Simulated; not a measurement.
Starting geometry of a relaxation of a model of amorphous Ga24O36, as a machine-learned potential (CHGNet) left it. It is a model cell: composition and starting density were chosen by hand, and all elements were melted together.

```yaml
crystal:
  lattice:
    - [9.05007, 0.00000, 0.00000]
    - [0.00000, 9.05007, 0.00000]
    - [0.00000, 0.00000, 9.05007]
  atoms:
    - { symbol: Ga, position: [0.90095, 0.56540, 0.60066] }
    - { symbol: Ga, position: [0.56563, 0.67378, 0.16175] }
    - { symbol: Ga, position: [0.80906, 0.47998, 0.26696] }
    - { symbol: Ga, position: [0.02128, 0.25814, 0.39369] }
    - { symbol: Ga, position: [0.56077, 0.28418, 0.11273] }
    - { symbol: Ga, position: [0.15146, 0.56828, 0.15886] }
    - { symbol: Ga, position: [0.85932, 0.11640, 0.15692] }
    - { symbol: Ga, position: [0.20965, 0.22477, 0.05368] }
    - { symbol: Ga, position: [0.52715, 0.29193, 0.69866] }
    - { symbol: Ga, position: [0.38087, 0.22692, 0.42719] }
    - { symbol: Ga, position: [0.01223, 0.84716, 0.69818] }
    - { symbol: Ga, position: [0.65395, 0.08043, 0.88387] }
    - { symbol: Ga, position: [0.39864, 0.50579, 0.92415] }
    - { symbol: Ga, position: [0.44400, 0.00067, 0.19490] }
    - { symbol: Ga, position: [0.23239, 0.70223, 0.47108] }
    - { symbol: Ga, position: [0.55647, 0.57170, 0.51231] }
    - { symbol: Ga, position: [0.66189, 0.73265, 0.82582] }
    - { symbol: Ga, position: [0.49288, 0.93444, 0.57708] }
    - { symbol: Ga, position: [0.91959, 0.75722, 0.04204] }
    - { symbol: Ga, position: [0.16855, 0.40991, 0.69547] }
    - { symbol: Ga, position: [0.29448, 0.83412, 0.96135] }
    - { symbol: Ga, position: [0.20976, 0.08080, 0.71829] }
    - { symbol: Ga, position: [0.97314, 0.90917, 0.38168] }
    - { symbol: Ga, position: [0.90701, 0.21073, 0.76573] }
    - { symbol: O, position: [0.88788, 0.76480, 0.83351] }
    - { symbol: O, position: [0.60780, 0.91909, 0.75105] }
    - { symbol: O, position: [0.37170, 0.43925, 0.73164] }
    - { symbol: O, position: [0.91525, 0.90925, 0.18225] }
    - { symbol: O, position: [0.13457, 0.73408, 0.03550] }
    - { symbol: O, position: [0.74679, 0.30078, 0.19498] }
    - { symbol: O, position: [0.85389, 0.11615, 0.94333] }
    - { symbol: O, position: [0.00714, 0.05601, 0.66201] }
    - { symbol: O, position: [0.91356, 0.43401, 0.43624] }
    - { symbol: O, position: [0.17128, 0.88993, 0.42746] }
    - { symbol: O, position: [0.69337, 0.58873, 0.66941] }
    - { symbol: O, position: [0.23153, 0.43552, 0.02274] }
    - { symbol: O, position: [0.21063, 0.88226, 0.76835] }
    - { symbol: O, position: [0.19017, 0.27902, 0.51094] }
    - { symbol: O, position: [0.88901, 0.10129, 0.38328] }
    - { symbol: O, position: [0.70957, 0.19571, 0.70063] }
    - { symbol: O, position: [0.43365, 0.73723, 0.53789] }
    - { symbol: O, position: [0.51881, 0.24772, 0.90782] }
    - { symbol: O, position: [0.62165, 0.05945, 0.10112] }
    - { symbol: O, position: [0.39749, 0.11855, 0.64139] }
    - { symbol: O, position: [0.44234, 0.70307, 0.88166] }
    - { symbol: O, position: [0.48636, 0.03550, 0.39685] }
    - { symbol: O, position: [0.52968, 0.48694, 0.08185] }
    - { symbol: O, position: [0.90087, 0.77730, 0.53010] }
    - { symbol: O, position: [0.70531, 0.73585, 0.02910] }
    - { symbol: O, position: [0.29807, 0.03020, 0.03820] }
    - { symbol: O, position: [0.94219, 0.57137, 0.14644] }
    - { symbol: O, position: [0.52079, 0.36639, 0.49683] }
    - { symbol: O, position: [0.05198, 0.22932, 0.18496] }
    - { symbol: O, position: [0.41000, 0.80011, 0.17017] }
    - { symbol: O, position: [0.96008, 0.40714, 0.73438] }
    - { symbol: O, position: [0.38117, 0.23275, 0.21795] }
    - { symbol: O, position: [0.24951, 0.55901, 0.33142] }
    - { symbol: O, position: [0.15962, 0.23344, 0.84193] }
    - { symbol: O, position: [0.12026, 0.60971, 0.62628] }
    - { symbol: O, position: [0.65909, 0.60888, 0.33554] }
```

Level of theory: PBE, scalar-relativistic without spin-orbit coupling (plane waves to 420 eV, PAW). Sampling: the zone centre alone; Fermi-Dirac width 0.02 eV; no spin polarisation. The cell may change its volume, not its shape.

Bonds are counted up to Ga-Ga 2.68 Å, Ga-O 2.50 Å, O-O 1.58 Å. Two cations that share two anions don't count as bonded, nor two that share one unless they lie closer than Ga-Ga 2.61 Å.

Task: What does the relaxation do?

Result: The energy falls by 4 meV/atom in 7 steps, and the largest force component goes from 0.38 to 0.026 eV/Å. The calculation finished and met its thresholds. The volume changes by +1.4 %, to 751.8 Å³ (the energy change holds a step of up to some meV/atom where a fresh plane-wave basis is taken at the new cell). Stress components of up to 0.9 GPa stay. Mean coordination at one set of cut-offs (metal atoms count anions alone where O, N, F or Cl are present): Ga 4.62 to 4.62, O 3.08 to 3.08.

Task: Which 12 atoms move most, and how (Å, apart from the cell's own change and a common shift)?

Result: 
```
atom     dx     dy     dz
----  -----  -----  -----
O34   -0.07   0.00   0.13
Ga13  -0.10   0.10   0.01
Ga22  -0.06   0.05  -0.10
O42   -0.07  -0.10   0.04
O47    0.00   0.02  -0.11
O38    0.02  -0.10   0.03
O30    0.02   0.03  -0.10
O51    0.01   0.06   0.07
O40   -0.03   0.02   0.07
Ga9   -0.03   0.00   0.08
O32   -0.06   0.04  -0.03
O37   -0.04   0.06   0.00
```
